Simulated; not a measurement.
Take GeSe in the wurtzite structure (space group P6_3mc, No. 186; a hypothetical phase, not in the database extracts checked) as the base.

```xyz
4
Lattice="4.7902 0.0000 0.0000 -2.3951 4.1484 0.0000 0.0000 0.0000 5.8625" Properties=species:S:1:pos:R:3 pbc="T T T"
Ge     2.3951     1.3828     0.2035
Ge     0.0000     2.7656     3.1347
Se     2.3951     1.3828     3.4617
Se     0.0000     2.7656     0.5305
```

Cartesian axes are those of the cell as printed.

Level of theory: PBE (PAW, no spin-orbit coupling), earlier PAW set.

Now apply this change: uniaxial strain ε_xx = +1.34 %, all other strain components held at zero, atoms relaxed at fixed cell.

Predict the stress tensor and what it implies for the stiffness.

Stress of the strained cell less that of the base (GPa, compression positive):
```
  -0.65    0.00    0.00
   0.00   -0.73    0.00
   0.00    0.00   -0.12
```

Then −Δσ_ii/ε with ε = 0.0134 gives secant stiffness values (nonlinear terms included at this strain): C11 ≈ 48 GPa and C12 ≈ 55 GPa.

C11 comes out below C12, against the Born condition C11 > |C12| for a stable hexagonal crystal. This points to an instability against in-plane shear, with the wurtzite structure held only by its symmetry, though secant values from a single strain don't prove it. Phonons were not tested.
